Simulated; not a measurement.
## CsCl-type AuZn (cubic form, which distorts at low temperature)

Computed with PBE (PAW).

Numerical settings: plane-wave cutoff 520 eV, 20×20×20 k mesh, Fermi–Dirac smearing of a width set by the program, scalar-relativistic PAW data made under PBE.

Cell (relaxed at this level):

```
AuZn
1.0
    3.18643     0.00000     0.00000
    0.00000     3.18643     0.00000
    0.00000     0.00000     3.18643
Zn Au
1 1
Cartesian
  1.59321   1.59321   1.59321
  0.00000   0.00000   0.00000
```

```yaml
elastic constant C11: 120 GPa
elastic constant C12: 115 GPa
elastic constant C44: 43.9 GPa
Voigt–Reuss–Hill bulk modulus: 116 GPa
polycrystal shear modulus (Hill average): 16.8 GPa
young_modulus: 48.0 GPa
poisson_ratio: 0.431
```

Note: symmetry holds this phase in the static calculation, where it need not be a minimum.

Elastic constants are with the ions relaxed.

Spin–orbit coupling is not included; it can shift volumes and moduli of such heavy elements.

It cost very roughly 5 core-minutes of CPU time.

The program is an electronic-structure code.
